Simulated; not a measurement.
Amorphous films packed at random between the faces of a crystal slab, melted and quenched with the crystal held, annealed with its faces free and relaxed (PBE, scalar-relativistic without spin-orbit coupling (plane waves to 420 eV, PAW); meshes of 2 to 3 points along the faces, no dispersion term unless named). The crystal and its face are the same, the film changes. The lateral cell is the crystal's; thickness and make-up of each film were chosen by hand, and CHGNet runs pushed anions apart. Each model is one small, fast-quenched sample with two interfaces. Bonds reach to the first minimum of each cell's pair distributions, and crystal and film are told by where an atom started.

| model (film as packed) | crystal slab | electrons over formal charges, film as packed | quench by | bonds from crystal to film per nm² | gap of the cell (eV) | largest stress component (GPa) | spin |
|---|---|---|---|---|---|---|---|
| Al46O69 on monolayer 1H MoS2 (0001) | Mo12S24 | +0 | CHGNet | none | 1.59 | 1.4 | not polarised |
| Hf33O66 on monolayer 1H MoS2 (0001) | Mo12S24 | +0 | CHGNet | none | 1.58 | 0.6 | not polarised |
| Si48N64 on monolayer 1H MoS2 (0001) | Mo12S24 | +0 | CHGNet | S-Si 0.9 | 0.62 | 3.7 | not polarised |
| Si29O58 on monolayer 1H MoS2 (0001) | Mo12S24 | +0 | CHGNet | none | 0.09 | 1.4 | unpaired spins |

Counting all kinds, the bonds across the interface run from 0.9 per nm² (Si48N64 on monolayer 1H MoS2 (0001)) down to 0.0 (Si29O58 on monolayer 1H MoS2 (0001)). The gap of the cell is the spacing of its highest filled and lowest empty level, wherever they lie. Spare oxygen (a negative count) can oxidise the crystal's faces, and a film that gives oxygen to them is left reduced; with one sample a row, no ranking of materials follows.

Where no gap states interfere, onsets can be read: the energies at which the states in a layer's middle, summed from the Fermi level, pass 0.03 per atom. The film's filled states set in below the crystal's, and its empty ones above, by 1.0 and 1.8 eV (Al46O69 on monolayer 1H MoS2 (0001)); 0.9 and 1.3 eV (Hf33O66 on monolayer 1H MoS2 (0001)). These PBE onsets in thin models are only a guide to band offsets.
